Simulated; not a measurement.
Base system: TiC in the rock salt structure (space group Fm-3m, No. 225; a = 4.333 Å). Axes: x, y, z lie along the cube axes.

Calculations: PBE (PAW, no spin-orbit coupling).

For the base:

```
Quantity                          Value
-----------------------------  --------
Shortest interatomic distance  216.7 pm
Band gap                           zero
```

It is then changed as follows: a free-standing slab of 2 layers (4 atoms, 2 a layer) is cut normal to the z axis, with 15 Å of vacuum and the in-plane cell held at bulk.

Question: Estimate the effect on the excess energy per area of both faces.

Answer: The excess energy per area of both faces (slab less bulk energy over the cell's area: twice a surface energy) comes out as 3.5 J/m² (uncertain by up to 0.07 J/m²).

Question: Predict the new shortest interatomic distance.

Answer: The shortest interatomic distance decreases by 7.05 pm (216.7 pm → 209.6 pm).

Question: Estimate the effect on the band gap.

Answer: The band gap is still zero.

The excess energy carries the mismatch between the slab's and the bulk's meshes. Whether these cells are dynamically stable was not tested. The final runs are not spin-polarised.
